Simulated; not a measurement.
The reference is PbTe in the rock salt structure (space group Fm-3m, No. 225; a = 6.534 Å).

The values are results of r2SCAN (PAW, spin-orbit coupling left out), not measurements.

For the base:

- Density = 7.97 g/cm³
- Band gap = 1.09 eV
- Hole mass = 0.57 mₑ along k, 0.088 mₑ across (at L)

Now apply this change: every Te is replaced by Se; the structure is relaxed again.

Tabulated Pauling electronegativity and covalent radius: Te 2.10, 1.38 Å; Se 2.55, 1.20 Å.

How does this affect the density, band gap and hole mass?

The density increases by 0.09 g/cm³, from 7.97 g/cm³ to 8.06 g/cm³; the band gap falls by 0.42 eV to 0.67 eV; the hole mass becomes 0.24 mₑ along k, 0.11 mₑ across (at L) (base: 0.57 mₑ along k, 0.088 mₑ across (at L)).

Spin-orbit coupling, missing from the scalar runs, can matter with Pb and Te. Effective masses come from finite differences of ±0.01 Å⁻¹. Along k means along the line from Γ to the band edge. Whether these cells are dynamically stable was not tested.
